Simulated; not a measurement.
**α-Sn (diamond structure, strained to R-3m): band-structure transport figures**

Given:

```yaml
crystal:
  lattice:
    - [0.09399, 3.33770, 3.33770]
    - [3.33770, 0.09399, 3.33770]
    - [3.33770, 3.33770, 0.09399]
  atoms:
    - { symbol: Sn, position: [0.00247, 0.00247, 0.00247] }
    - { symbol: Sn, position: [0.24753, 0.24753, 0.24753] }
```

These are PBEsol, rigid bands (plane waves, PAW, scalar-relativistic) values and carry that method's errors. Condition of this run: uniaxial stress along [111] of -2 GPa (compression positive) (the target of the relaxation). Cell: cell and atoms relaxed with PBEsol, then loaded as said.

```yaml
density of states at the Fermi level: 0.168 states/(eV·cell), both spins
bare Sommerfeld coefficient: 0.198 mJ/(mol of atoms·K²)
drude_plasma_energy: 1.69 eV
root-mean-square Fermi velocity: 6.8e5 m/s
resistivity times τ: 171 ×10⁻²² Ω·m·s
```

A semimetal at this level (overlapping bands, few states at the Fermi level), unlike ordinary metallic white tin; rigid bands, thermally averaged at 300 K, both spins. The k-mesh is 12×12×12. Taking only every second point halves the area of the Fermi surface, so the figures are rough. Spin-orbit coupling is left out. τ is one relaxation time for all states.
